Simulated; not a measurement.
A set of related cells and their band gap.

Cell A: La(BC)3 (Pm-3n), 14 atoms in the cell; this is a structure built by hand that this text hasn't matched to a measured one, k-point mesh 8×8×8 on the run's own vectors.
```xyz
14
Lattice="4.9081 0.0000 0.0000 0.0000 4.9081 0.0000 0.0000 0.0000 4.9081" Properties=species:S:1:pos:R:3 pbc="T T T"
La     0.0000     0.0000     0.0000
La     2.4541     2.4541     2.4541
B      1.2270     0.0000     2.4541
B      3.6811     0.0000     2.4541
B      2.4541     1.2270     0.0000
B      2.4541     3.6811     0.0000
B      0.0000     2.4541     1.2270
B      0.0000     2.4541     3.6811
C      1.2270     2.4541     0.0000
C      3.6811     2.4541     0.0000
C      0.0000     1.2270     2.4541
C      0.0000     3.6811     2.4541
C      2.4541     0.0000     1.2270
C      2.4541     0.0000     3.6811
```

Cell B: SrLa3(BC)12 (Pmmm), 28 atoms in the cell; this is a structure built by hand that this text hasn't matched to a measured one, k-point mesh 7×7×4 on the run's own vectors.
```xyz
28
Lattice="4.8985 0.0000 0.0000 0.0000 4.8983 0.0000 0.0000 0.0000 9.8065" Properties=species:S:1:pos:R:3 pbc="T T T"
Sr     0.0000     0.0000     0.0000
La     2.4492     2.4492     2.4177
B      0.0000     2.4492     1.2154
B      0.0000     2.4492     3.6753
B      1.2232     0.0000     2.4415
B      3.6753     0.0000     2.4415
B      2.4492     1.2112     0.0000
B      2.4492     3.6872     0.0000
C      2.4492     0.0000     1.2360
C      2.4492     0.0000     3.6793
C      1.2306     2.4492     0.0000
C      3.6679     2.4492     0.0000
C      0.0000     1.2290     2.4540
C      0.0000     3.6693     2.4540
La     0.0000     0.0000     4.9032
La     2.4492     2.4492     7.3888
B      0.0000     2.4492     6.1311
B      0.0000     2.4492     8.5911
B      1.2232     0.0000     7.3649
B      3.6753     0.0000     7.3649
B      2.4492     1.2243     4.9032
B      2.4492     3.6740     4.9032
C      2.4492     0.0000     6.1271
C      2.4492     0.0000     8.5705
C      1.2253     2.4492     4.9032
C      3.6732     2.4492     4.9032
C      0.0000     1.2290     7.3525
C      0.0000     3.6693     7.3525
```

Plane-wave PAW calculations with the program, its default PAW set, cutoff 420 eV, 500 eV for r2SCAN. The structures are at rest with PBE; other levels are single points on them. HSE06 runs on coarser k-point meshes, which give the PBE gaps of the finer ones within 0.03 eV. Some cells are metallic or hold partly filled levels, where a hybrid on a coarse mesh is less sure. Neutral cells; Fermi-Dirac smearing of at most 0.05 eV in the solids, energies taken to zero width. The lattices are those relaxed with PBE, so at other levels the solids can be strained, which adds to the spread. Larger cells are relaxed from a start prepared with the learned potential CHGNet, on a coarser mesh till forces fall under 0.03 eV/Å, which some starts already meet. Cells are local rest points, mostly with their start's symmetry. Spin-orbit coupling is left out. A dispersion term ran beside these levels; it doesn't touch the electrons. Gaps are highest filled to lowest empty Kohn-Sham level on the run's k-point mesh, states of defects and surfaces included; edges off the mesh make the true gap smaller, and under 0.08 eV counts as none.

Q: What does r2SCAN give for the band gap of each cell (eV)?

A: 
```json
[
 {"system": "A", "r2SCAN": "0.76 (indirect)"},
 {"system": "B", "r2SCAN": "none"}
]
```

With r2SCAN the value of A exceeds that of B by 0.76 eV.

Q: How do the other levels compare?

A: 
```tsv
system	PBE	HSE06
A	0.65 (indirect)	1.28
B	none	none
```

With PBE the value of A exceeds that of B by 0.65 eV. With HSE06 the value of A exceeds that of B by 1.28 eV.
